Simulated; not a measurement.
A computed series for BAs: element substitutions

Base system: BAs in the zinc blende structure (space group F-43m, No. 216; a = 4.809 Å).

Each row replaces one element on all its sites; cell and atoms are relaxed.

Calculations: PBE, no spin-orbit coupling, earlier PAW set.

```tsv
variant	band gap	shortest interatomic distance
base	1.21 eV	2.083 Å
As → Au	zero	(withheld)
As → Ga	zero	2.140 Å
As → P	1.25 eV	1.969 Å
```

**Question.** Some entries are withheld; estimate them.

**Answer.** 
- As → Au, shortest interatomic distance: 2.157 Å

No phonon test of stability was made. As relaxed here, AuB and GaB are hypothetical phases, not in the database extracts checked. The final runs are not spin-polarised.
